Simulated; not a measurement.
Output of an unnamed-code run (abridged):

```
WARN dft: RAYON_NUM_THREADS=1 ignored (pool sized by the plan → 1); use --threads N
Pseudopotentials: kind: paw
Pseudopotential: Ti, paw, valence charge 12
Pseudopotential: Si, paw, valence charge 4
Crystal: 6 atoms, lattice volume = 84.641 Å³
Basis set: ecut = 420 eV, 1627 PW (Γ), exchange–correlation on 80×72×64 points (8 copies of the dense FFT grid, shifted against one another)
Bands: 26, of which v1, the nominal top of the filled ones, is band 20 counted from 1 (19 counted from 0)
Symmetry: 2 space group operations
Space group: C2 (ITA 5), of the structure as read, at distance tolerance 4.4e-5 Å
k-points: 100 of 343 (time reversal used)
Initial density: superposition of atomic densities (neutral atoms: chi_scale 0, normalization atom), corrected by the library's trained network
Initial wavefunctions: pseudopotential atomic-orbital guess
Eigensolver: davidson
Functional: x = pbe(κ = 0.804, μ = 0.2195149727645171), c = pbe(β = 0.06672455060314922)
SCF iter   1: F=—  HF=-7545.900918 eV  |F-HF|=—  |Δ(HF+E_count)|=         —  Δρ=4.26e-3  dr2=2.17e-2  ethr=1.77e-3  ⟨swp⟩=6.1  Hψ=12897  notcnv=0
all-band conjugate gradients solve this SCF's bands
preconditioner: auto → Kerker (q_TF=auto, 2.408 Å⁻¹)
SCF iter   2: F=—  HF=-7545.898450 eV  |F-HF|=—  |Δ(HF+E_count)|=   2.47e-3  Δρ=1.97e-3  dr2=4.01e-3  ethr=5.43e-5  ⟨swp⟩=1.1  Hψ=3414  notcnv=0
SCF iter   3: F=—  HF=-7545.898110 eV  |F-HF|=—  |Δ(HF+E_count)|=   3.40e-4  Δρ=5.66e-4  dr2=3.47e-4  ethr=1.00e-5  ⟨swp⟩=2.4  Hψ=3337  notcnv=0
SCF iter   4: F=—  HF=-7545.898062 eV  |F-HF|=—  |Δ(HF+E_count)|=   4.82e-5  Δρ=9.76e-5  dr2=8.01e-6  ethr=8.68e-7  ⟨swp⟩=2.0  Hψ=3529  notcnv=0
SCF iter   5: F=—  HF=-7545.898054 eV  |F-HF|=—  |Δ(HF+E_count)|=   7.86e-6  Δρ=1.86e-5  dr2=1.94e-7  ethr=2.00e-8  ⟨swp⟩=2.1  Hψ=3495  notcnv=0
SCF iter   6: F=-7545.898054 eV  HF=-7545.898054 eV  |F-HF|=6.53e-9  |Δ(HF+E_count)|=   3.71e-8  Δρ=3.22e-6  dr2=9.63e-9  ethr=2.50e-10  ⟨swp⟩=8.4  Hψ=10826  notcnv=0
SCF 1 converged in 6 iterations: F = -7545.898054 eV  dr2 = 9.63e-9
SCF converged after 6 iterations
Free energy (F): -7545.898054 eV
Harris-Foulkes:  -7545.898054 eV  (|F-HF|=6.53e-9)
Internal energy: -7545.886283 eV  (E = F + TS)
E sigma→0 (E₀):  -7545.892168 eV
Entropy (-TS):   -0.011771 eV (-1.962 meV/atom)
Fermi energy:    12.504594 eV
--- Per-component energies (eV) ---
  E_band       = -218.654924
  E_kinetic    = 718.736890
  E_local      = -2034.972597  (includes V_loc(G=0)·N_el)
  E_nonlocal   = 116.915677
  E_hartree    = 886.839375
  E_xc         = -423.179864
  E_vxc        = -441.104672  (∫ρ·V_xc dr)
  E_paw        = -4146.083368  (= ΣΔE_a)
  E_vpaw       = -351.904722  (= ΣTr[D̂ρ^β])
  E_aug_tail   = 0.000257  (compensation charges beyond the density's cutoff)
  E_ewald      = -2664.142654
  E_smearing   = -0.011771  (= −TS)
  E_closure    = 0.000000  (closes the sum)
  Σ components = -7545.898054   (vs F -7545.898054, Δ=0.00e0)
--- Forces (eV/Å), atoms counted from 1 ---
  atom   1  Ti    -0.00000000     0.00000000    -0.71764376
  atom   2  Ti     0.00000000     0.00000000     0.06026575
  atom   3  Si    -0.00223916    -0.01737752     0.04183079
  atom   4  Si     0.00223916     0.01737752     0.04183079
  atom   5  Si     0.15993748     0.00809369     0.28685594
  atom   6  Si    -0.15993748    -0.00809369     0.28685594
  max |Σ_I F_I| component: 4.54e-6 eV/Å
--- Stress (GPa, compression-positive) ---
        1.140575      -0.482811       0.000000
       -0.482811      -0.320174       0.000000
        0.000000       0.000000       1.614639
  P = ⅓ Tr σ = 0.8117 GPa (8.117 kbar)
  The stress holds the Pulay correction. Without it, at fixed plane waves, as pw.x and ABINIT print it: P = 0.7824 GPa
--- Band table (eV; the first three rows and the last of 100) ---
  k-point 0: bands = ["-43.7511", "-43.7234", "-20.1332", "-20.1300", "-20.0436", "-20.0344", "-20.0173", "-20.0075", "-0.0358", "5.8227", "6.7541", "7.1410", "7.5016", "8.7686", "8.7729", "10.0114", "10.2536", "10.4402", "10.7312", "11.1604", [...]
  k-point 1: bands = ["-43.7500", "-43.7245", "-20.1343", "-20.1277", "-20.0503", "-20.0325", "-20.0172", "-20.0067", "0.1765", "5.5494", "5.9416", "7.0115", "7.8670", "8.6733", "9.2059", "9.7666", "10.3609", "10.4580", "11.2405", "11.3432", [...]
  k-point 2: bands = ["-43.7470", "-43.7273", "-20.1390", "-20.1193", "-20.0652", "-20.0306", "-20.0162", "-20.0047", "0.7862", "4.6314", "5.1243", "6.8716", "7.6705", "8.4073", "9.4554", "9.9775", "10.7478", "11.1780", "11.4138", "11.7661", [...]
  k-point 99: bands = ["-43.7409", "-43.7334", "-20.1104", "-20.1044", "-20.0810", "-20.0703", "-20.0076", "-20.0054", "1.8584", "2.7987", "5.3835", "5.5629", "8.7009", "9.2083", "10.0137", "10.1423", "10.9298", "10.9718", "11.2210", "11.4491", [...]
```

The structure:

```
CELL_PARAMETERS angstrom
      0.00000     4.12987     4.27569
      2.39668     0.00000     4.27569
      2.39668     4.12987     0.00000
ATOMIC_POSITIONS crystal
  Ti 0.50585 0.50585 0.49415
  Ti 0.75000 0.75000 0.75000
  Si 0.83743 0.16257 0.83743
  Si 0.16257 0.83743 0.16257
  Si 0.41257 0.08743 0.41257
  Si 0.08743 0.41257 0.08743
```

Reconstruct the input of this run.

Other spellings and defaults could give the same log, and not every line can be read from it. The input that was run (DFT, PBE, plane waves, default PAW files):

Unnamed-code input:
```yaml
crystal:
  lattice:
    - [0.000000, 4.129868, 4.275689]
    - [2.396679, 0.000000, 4.275689]
    - [2.396679, 4.129868, 0.000000]
  atoms:
    - { symbol: Ti, position: [0.505847, 0.505847, 0.494153] }
    - { symbol: Ti, position: [0.750000, 0.750000, 0.750000] }
    - { symbol: Si, position: [0.837430, 0.162570, 0.837430] }
    - { symbol: Si, position: [0.162570, 0.837430, 0.162570] }
    - { symbol: Si, position: [0.412570, 0.087430, 0.412570] }
    - { symbol: Si, position: [0.087430, 0.412570, 0.087430] }
basis:
  ecutwfc: 420.0
kpoints:
  mp_grid: { grid: [7, 7, 7] }
hamiltonian:
  xc: pbe
  pseudopotentials: { kind: paw }
scf:
  occupations: { method: gaussian, width: 0.1 }
output:
  forces: true
  eigenvalues: true
  stress: true
```

The starting cell comes from a database of computed structures (which also holds hypothetical and non-ambient phases and stackings), without a prior relaxation at this level. Its lattice was rescaled by up to half a per cent. One atom was moved a little off its site on purpose. Spin polarisation is off. The unnamed code's pressure includes its estimate of the finite-basis (Pulay) stress.

The unnamed code is a quantum-chemistry and plane-wave program.
